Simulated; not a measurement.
Worked example: zone-centre phonon calculation of HfO2 (Fm-3m, 3 atoms in the cell).

Method of the run: PBE (plane waves, PAW).

```
HfO2
1.0
    0.00000     2.53238     2.53238
    2.53238     0.00000     2.53238
    2.53238     2.53238     0.00000
Hf O
1 2
Cartesian
  0.00000   0.00000   0.00000
  1.26619   1.26619   1.26619
  3.79857   3.79857   3.79857
```

Reference input (self-consistent single point, DFT, PBE, plane waves, default PAW files): basis.ecutwfc = 420 eV; kpoints.mp_grid.grid = 8 8 8; hamiltonian.xc = pbe; hamiltonian.pseudopotentials = {kind: paw} (the program's default PAW files); scf.occupations.method = fermi_dirac; scf.occupations.width = 0.02 eV. This run's input differs from it in these lines:

Input:
```diff
@@ -13,3 +13,3 @@
 kpoints:
-  mp_grid: { grid: [8, 8, 8] }
+  mp_grid: { grid: [5, 5, 5] }
 hamiltonian:
@@ -18,7 +18,7 @@
 scf:
-  occupations: { method: fermi_dirac, width: 0.02 }
-output:
-  forces: true
-  eigenvalues: true
-  stress: true
+  occupations: { method: fixed }
+phonons:
+  method: dfpt
+  dielectric: true
+  rigid_motions: translations
```

Log, with long lists cut:

```
SCF iter   1: F=—  HF=-16861.399183 eV  |F-HF|=—  |Δ(HF+E_count)|=         —  Δρ=2.45e-3  dr2=1.37e-3  ethr=1.77e-3  ⟨swp⟩=4.1  Hψ=2022  notcnv=0  defer=54
all-band conjugate gradients solve this SCF's bands
preconditioner: auto → none
SCF iter   2: F=—  HF=-16861.400101 eV  |F-HF|=—  |Δ(HF+E_count)|=   9.18e-4  Δρ=1.82e-3  dr2=7.25e-4  ethr=3.61e-6  ⟨swp⟩=2.0  Hψ=1337  notcnv=0  defer=54
SCF iter   3: F=—  HF=-16861.400042 eV  |F-HF|=—  |Δ(HF+E_count)|=   5.97e-5  Δρ=7.16e-4  dr2=6.60e-5  ethr=1.91e-6  ⟨swp⟩=2.0  Hψ=1034  notcnv=0  defer=54
   [... lines left out ...]
SCF iter   6: F=—  HF=-16861.400224 eV  |F-HF|=—  |Δ(HF+E_count)|=   1.12e-7  Δρ=2.76e-5  dr2=1.32e-7  ethr=1.76e-9  ⟨swp⟩=2.4  Hψ=876  notcnv=0
SCF iter   7: F=—  HF=-16861.400224 eV  |F-HF|=—  |Δ(HF+E_count)|=   1.94e-8  Δρ=1.01e-5  dr2=2.80e-8  ethr=3.48e-10  ⟨swp⟩=2.0  Hψ=1094  notcnv=0
SCF iter   8: F=—  HF=-16861.400224 eV  |F-HF|=—  |Δ(HF+E_count)|=   6.33e-9  Δρ=3.88e-6  dr2=4.02e-9  ethr=7.37e-11  ⟨swp⟩=2.0  Hψ=685  notcnv=0
SCF iter   9: F=-16861.400224 eV  HF=-16861.400224 eV  |F-HF|=4.00e-11  |Δ(HF+E_count)|=  9.79e-10  Δρ=4.46e-7  dr2=5.24e-11  ethr=1.00e-12  ⟨swp⟩=7.1  Hψ=4278  notcnv=0
SCF 1 converged in 9 iterations: F = -16861.400224 eV  dr2 = 5.24e-11
DFPT response loops at Γ: preconditioner auto → none (the input reference at scf.mixing.eps_inf says where Resta's filter doesn't serve); β = 0.50 …
── the response to a field inside a basis, on 6×6×6 k-points: an SCF that follows is theirs, and a resumed run solves both again ──
Crystal: 3 atoms, lattice volume = 32.480 Å³
Bands: 20, of which v1, the nominal top of the filled ones, is band 19 counted from 1 (18 counted from 0)
k-points: 28 of 216 (irreducible under 12 space group operations)
Initial density: handed on by an earlier stage of this run
Initial wavefunctions: pseudopotential atomic-orbital guess (no wavefunctions were taken with the density)
Eigensolver: Dense (28 Hₖ)
   [... lines left out ...]
Free energy (F): -16861.400224 eV
Fermi energy:    15.922769 eV
   [... lines left out ...]
      ω (cm⁻¹)  modes    IR ((D/Å)²/amu)
        235.72      2            52.3483
        579.54      3             0.0000
        616.79      1            26.1741
  optical modes at Γ + LO–TO along q̂ = [0.0000, 0.0000, 1.0000]:
      ω (cm⁻¹)  modes    IR ((D/Å)²/amu)
        235.72      2            52.3483
        579.54      3             0.0000
        616.79      1            26.1741
```

The run took 14 SCF iterations in all, over two self-consistent calculations. 

Summary of the result:
```
Property                                                                                                                  Value
----------------------------------------------------------------------------------------  -------------------------------------
Free energy E − TS (on the zero of these files)                                                                  -16861.4002 eV
Top of the valence band (on the code's own zero)                                                                       15.92 eV
Gap on the k-point mesh                                                                                                 4.09 eV
Zone-centre frequencies (cm⁻¹; negative means imaginary)                                  0, 0, 0, 236, 236, 236, 580, 580, 580
ε∞ from a basis on 6×6×6 k-points, susceptibility summed on 10×10×10 (xx, yy, zz)                              5.29, 5.29, 5.29
Born charges on 6×6×6 k-points (mean of the diagonal, e)                                              Hf 5.55, O -2.77, O -2.77
```

The starting cell has typed, rounded lattice constants, without a prior relaxation at this level. Its lattice was rescaled by up to half a per cent. Spin-orbit coupling is off. The frequencies listed for the zone centre hold no LO-TO term. The 5×5×5 mesh misses the true top of the valence band: on the reference input's 8×8×8 mesh it lies at 16.12 eV and the gap is 3.79 eV.

Cost on one core of a shared machine: roughly 40 s.
